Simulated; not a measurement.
## L1₀ (CuAu-type) CoPt: properties by level of theory

Reference values: lattice constant a 2.694 Å (measured, temperature not stated, no zero-point or thermal correction, P4/mmm two-atom cell, a_fct/√2; as tabulated in Karoui et al. (2013), arXiv:1204.5845); lattice parameter c 3.707 Å (measured, temperature not stated, no zero-point or thermal correction; as tabulated in Karoui et al. (2013), arXiv:1204.5845); magnetic moment 1.6 μB (measured, temperature not stated, Co site, our sources range from 1.60 to 1.70; as tabulated in Paudyal et al. (2004), arXiv:cond-mat/0312215).

| level (code) | equilibrium lattice constant a (Å) | lattice parameter c (Å) | formation enthalpy (eV/atom) | magnetic moment (μB) |
|---|---|---|---|---|
| BLYP | ? | 3.798 | -0.090 | 1.96 |
| PBE-D4 | 2.671 | ? | -0.068 | ? |
| rVV10 | 2.718 | ? | -0.059 | 1.92 |

Question: What belongs in the gaps?

Answer: 
- BLYP, equilibrium lattice constant a (Å): 2.743
- PBE-D4, lattice parameter c (Å): 3.688
- PBE-D4, magnetic moment (μB): 1.90
- rVV10, lattice parameter c (Å): 3.750

Differences from the reference values (errors of the level alone only where the reference is corrected to a static lattice):

```tsv
level	lattice constant a (%)	lattice parameter c (%)
BLYP	+1.82	+2.45
PBE-D4	-0.85	-0.51
rVV10	+0.89	+1.16
```

Nearest: lattice constant a, not ranked (reference at room or unstated temperature); lattice parameter c, not ranked (reference at room or unstated temperature).

Caveats: an element that serves as reference has a cell well above its measured volume (BLYP). The program's density-functional and Hartree–Fock values are scalar-relativistic unless marked +SOC, with PAW data made under PBE.

Spin-polarised runs: BLYP (parallel moments), PBE-D4 (parallel moments), rVV10 (parallel moments).

Differences are worked out from the printed values.

Computed values are for the static lattice.
